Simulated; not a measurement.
# NH2 on the 1x1 (10-10) surface of wurtzite AlN (cut with top plane Al + N), one in a 2x1 cell, started at the site 'top Al'

Host crystal: wurtzite AlN, with a band gap (PBE, scalar-relativistic without spin-orbit coupling).

Computed with r2SCAN, at the PBE geometry and the start's symmetry (plane waves to 500 eV, PAW).

Set-up: 35 atoms, 8.9 Å thick at the start under the adsorbate (thin: gaps and levels are the slab's own); mesh 3x4x1; 0.01 eV smearing; dipole correction on; single point; on the structure that PBE left under its start's symmetry; spin-polarised, ending with about 1.0 μB a cell; orders that need a larger cell were not tried, no spin-orbit, no U, no dispersion correction. The program's check for a lower electronic state was not made. At the end it is bonded to Al. In PBE it is, or lies within 0.03 eV of, the lowest of the starts that converged; the order may differ at this level.

```json
{
 "adsorption energy against NH3(g) − ½ H2(g) at the same level": "40 meV",
 "change_of_the_step_from_the_bottom_to_the_top_vacuum_level_against_the_clean_slab": "-0.42 eV",
 "height of the binding atom over the mean of the host atoms within 0.3 Å of the top one": "1.705 Å",
 "magnetic_moment_of_the_cell": "1.00 μB",
 "nearest_host_atoms_of_the_binding_atom": "Al at 1.85 Å, N at 2.89 Å, N at 3.01 Å",
 "note": "in the relaxation the adsorbate left its starting site by 1.1 Å",
 "cost": "roughly 4 core-minutes"
}
```

A negative adsorption energy means that the adsorbate is more stable on the surface than in its reference.
